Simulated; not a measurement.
**Short convergence ladders for a (001) slab of Lu (cut from a parent of space group no. 194; 4 atoms in the cell)**

```
Lu
1.0
    3.48250     0.00000     0.00000
   -1.74125     3.01593     0.00000
    0.00000     0.00000    22.28341
Lu
4
Direct
  0.66667   0.33333   0.43805
  0.33333   0.66667   0.31413
  0.66667   0.33333   0.68586
  0.33333   0.66667   0.56196
```

Base method: PBE (plane waves, PAW).

Base settings: basis.ecutwfc = 420 eV; kpoints.mp_grid.grid = 10 10 1; hamiltonian.xc = pbe; hamiltonian.pseudopotentials = {kind: paw} (the program's default PAW files); scf.occupations.method = gaussian; scf.occupations.width = 0.1 eV.

The count of work is k-points × plane waves × bands × iterations; it is no time. 

**The vacuum**

The mesh stays at the base's, so the ladder's end is converged at best in this setting alone.

Only quantities that move along the ladder and can be compared are tabulated.

```csv
vacuum between outermost atoms (Å),free energy less the last step's (meV/atom),largest difference of a force vector from the last step's (eV/Å),count of work / last
3.0,-349.89,0.519,0.27
4.0,-214.55,0.633,0.35
5.0,-91.25,0.391,0.38
6.0,-31.20,0.204,0.41
7.0,-7.61,0.102,0.44
8.0,-1.16,0.037,0.47
10.0,0.11,0.005,0.53
12.0,0.03,0.001,0.53
14.0,0.00,0.000,0.58
17.0,0.00,0.000,0.66
20.0,0.00,0.000,0.74
25.0,0.00,0.000,0.87
30.0,0.00,0.000,1.0
```

Smallest vacuum between outermost atoms (Å) that holds the free energy within 2 meV/atom of the last step, with all finer ones: 8.0; the step before is off by 7.6 meV/atom.

Smallest vacuum between outermost atoms (Å) that holds the forces within 0.02 eV/Å of the last step, with all finer ones: 10.0; the step before is off by 0.037 eV/Å.

**The depth of the slab**

On a (001) slab of Lu (cut from a parent of space group no. 194; 2 atoms in the cell), and deeper slabs.

Surface energy = (E_slab − N e_bulk)/2A, with e_bulk from the bulk crystal on its finest mesh (336 k-points); errors per atom of slab and bulk, whose meshes differ, grow with N.

The mesh stays at the base's, so the ladder's end is converged at best in this setting alone.

Only quantities that move along the ladder and can be compared are tabulated.

```tsv
atoms	unrelaxed surface energy (J/m²)	count of work / last
2	1.112	0.067
4	1.157	0.19
6	1.162	0.39
8	1.161	0.68
10	1.162	1.0
```

Smallest size that holds the unrelaxed surface energy within 0.02 J/m² of the last step, with all finer ones: 4, at 0.19 of the last step's count of work; the step before is off by 0.050 J/m².

On the base run: the starting cell has typed, rounded lattice constants, without a prior relaxation at this level. The slab is cut from that crystal, and its faces are unrelaxed. Its lattice was rescaled by up to half a per cent.

Keys are those of the program.
